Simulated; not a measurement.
GaSe: response to strain

Take GaSe in the beta-GaS type structure (space group P6_3/mmc, No. 194; layered, stacked along the Cartesian z axis) as the base.

```xyz
8
Lattice="3.7690 0.0000 0.0000 -1.8845 3.2641 0.0000 0.0000 0.0000 15.9597" Properties=species:S:1:pos:R:3 pbc="T T T"
Ga     0.0000     2.1760     2.7682
Ga     1.8845     1.0880    10.7480
Ga     1.8845     1.0880    13.1915
Ga     0.0000     2.1760     5.2117
Se     0.0000     2.1760     9.5693
Se     1.8845     1.0880     1.5895
Se     1.8845     1.0880     6.3904
Se     0.0000     2.1760    14.3702
```

Cartesian axes are those of the cell as printed.

Strains are applied to the cell and any free atomic positions relax; under biaxial strain the out-of-plane vector relaxes too; under stress the whole cell relaxes.

The values are results of Kohn–Sham DFT with the PBE-D3(BJ) functional, run with PAW and 420 eV plane waves, no spin-orbit coupling, not measurements.

Notes on the quantities. pressure: mean of the normal stresses, compression positive.

```csv
variant,shortest interatomic distance,pressure,gap character,band gap
base,2.444 Å,0.00 GPa,direct at Γ,0.87 eV
"biaxial strain −2.15 %, plane normal [001], relaxed out of plane",2.439 Å,1.76 GPa,"indirect, Γ → M",1.22 eV
"biaxial strain +0.48 %, plane normal [001], relaxed out of plane",2.444 Å,-0.34 GPa,direct at Γ,0.76 eV
"biaxial strain +0.69 %, plane normal [001], relaxed out of plane",2.445 Å,-0.49 GPa,direct at Γ,0.71 eV
uniaxial strain ε_yy = +4.11 %,2.452 Å,-1.52 GPa,direct at Γ,0.47 eV
uniaxial strain ε_yy = +5.94 %,2.456 Å,-2.08 GPa,direct at Γ,0.31 eV
"uniaxial stress, 5 GPa compression along x",2.440 Å,–,"indirect, Γ → S",1.08 eV
```

Beyond what the load breaks, stability against distortions was not tested. Labels are those of the standard path for the cell's own space group.
